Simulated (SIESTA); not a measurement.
A self-consistent single point of a (001) slab of ZrC (cut from a parent of space group no. 225; 8 atoms in the cell) with SIESTA.

Level of theory: GGA PBE, numerical atomic orbitals DZP, PseudoDojo PBE standard norm-conserving potentials (rewritten from UPF to PSML) (SIESTA).

```
CELL_PARAMETERS angstrom
      3.33337     0.00000     0.00000
     -3.33337     3.33337     0.00000
      0.00000     0.00000    21.07120
ATOMIC_POSITIONS crystal
  C  0.00000 0.50000 0.44407
  C  0.00000 0.00000 0.33221
  C  0.00000 0.50000 0.66779
  C  0.00000 0.00000 0.55593
  Zr 0.00000 0.00000 0.44407
  Zr 0.00000 0.50000 0.33221
  Zr 0.00000 0.00000 0.66779
  Zr 0.00000 0.50000 0.55593
```

Reference input (self-consistent single point, DFT, GGA PBE, numerical atomic orbitals DZP, PseudoDojo PBE standard norm-conserving potentials (rewritten from UPF to PSML)): XC.functional = GGA; XC.authors = PBE; potentials = PseudoDojo PBE standard; PAO.BasisSize = DZP; PAO.EnergyShift = 0.01 Ry; MeshCutoff = 400 Ry; kgrid.MonkhorstPack = 6 6 1; OccupationFunction = FD; ElectronicTemperature = 0.1 eV; MaxSCFIterations = 150; SCF.Mixer.Method = Pulay; SCF.Mixer.Weight = 0.1. This run's input differs from it in these lines:

```diff
@@ -34,4 +34,4 @@
 %block kgrid.MonkhorstPack
-    6   0   0  0.0
-    0   6   0  0.0
+    9   0   0  0.0
+    0   9   0  0.0
     0   0   1  0.0
```

Output, abridged:

```
        iscf     Eharris(eV)        E_KS(eV)     FreeEng(eV)     dDmax    Ef(eV) dHmax(eV)
   scf:    1    -6078.764602    -6144.178635    -6144.188846  1.839507 -6.370732 15.234706
   scf:    2    -6168.205313    -6157.341678    -6157.358031  0.083325 -5.619198  8.373981
   scf:    3    -6169.062157    -6165.797279    -6165.841140  0.169736 -4.804463  3.947690
   scf:    4    -6092.442284    -6142.092271    -6142.153449  0.197538 -5.653957 28.127149
   scf:    5    -6169.618534    -6166.379092    -6166.426060  0.223865 -4.724600  0.931166
   [... 7 lines left out ...]
   scf:   13    -6166.453455    -6166.453486    -6166.502297  0.000405 -4.529954  0.003351
   scf:   14    -6166.453490    -6166.453489    -6166.502297  0.000058 -4.529996  0.002240
   scf:   15    -6166.453496    -6166.453492    -6166.502297  0.000175 -4.529280  0.000870
   scf:   16    -6166.453493    -6166.453493    -6166.502297  0.000032 -4.529128  0.000325
SCF Convergence by DM+H criterion
max |DM_out - DM_in|         :     0.0000322023
max |H_out - H_in|      (eV) :     0.0003247041
SCF cycle converged after 16 iterations

Using DM_out to compute the final energy and forces

siesta: E_KS(eV) =            -6166.4535

siesta: E_KS - E_eggbox =     -6166.4535

siesta: Atomic forces (eV/Ang):
     1    0.000000    0.000000   -0.555816
     2    0.000000    0.000000   -0.514597
     3    0.000000    0.000000    0.514597
     4    0.000000    0.000000    0.555816
     5    0.000000   -0.000000    0.117403
     6    0.000000   -0.000000    1.252361
     7   -0.000000   -0.000000   -1.252361
     8    0.000000    0.000000   -0.117403
   Tot    0.000000   -0.000000    0.000000
   Max    1.252361
   Res    0.423864    sqrt( Sum f_i^2 / 3N )
   Max    1.252361    constrained

   [... lines left out ...]
siesta: FreeEng =     -6166.502297
   [... lines left out ...]

siesta: Cell volume =        234.129854 Ang**3

siesta: Pressure (static):
siesta:                Solid            Molecule  Units
siesta:          -0.00023587         -0.00017100  Ry/Bohr**3
siesta:          -0.02165683         -0.01570067  eV/Ang**3
siesta:         -34.69806975        -25.15523957  kBar

siesta: Electric dipole (a.u.)  =    0.000000   -0.000000    0.000000
siesta: Electric dipole (Debye) =    0.000000   -0.000000    0.000000
```

The run converged in 16 iterations. Against the reference run the free energy stays essentially unchanged (within 1 meV/atom) and the largest force goes from 1.281 to 1.252 eV/Å.

The starting cell has typed, rounded lattice constants, without a prior relaxation at this level. The slab is cut from that crystal, and its faces are unrelaxed. Its lattice was rescaled by up to half a per cent. Spin polarisation is off, though cut faces can carry moments; the slab shows no gap. Values carry the incompleteness of an atom-centred basis. Forces in this geometry exceed 1 eV/Å.

Cost on one core of a shared machine: roughly 80 s.
